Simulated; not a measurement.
## Enthalpy of formation of rock-salt InAs (high-pressure phase) at several levels of theory

No measured value is used here.

| level (code) | value (eV/atom) |
|---|---|
| LDA | -0.069 |
| PBE-D4 | ? |
| rVV10 | -0.026 |
| r²SCAN-D4 | -0.163 |
| r²SCAN+rVV10 | -0.163 |

Q: Fill in the missing entries.

A: 
- PBE-D4, value (eV/atom): -0.053

Density-functional levels without +SOC have no spin–orbit coupling, which shifts binding energies of heavy elements. PBE-D4, r²SCAN-D4, r²SCAN+rVV10: the relaxation could not lower the start's symmetry, so the cell can be a saddle point above a distorted one. Each level is taken at its own relaxed cell. The program's density-functional and Hartree–Fock values are scalar-relativistic unless marked +SOC, with PAW data made under PBE.

Rock salt is a high-pressure phase of InAs; at ambient pressure InAs is zinc blende.
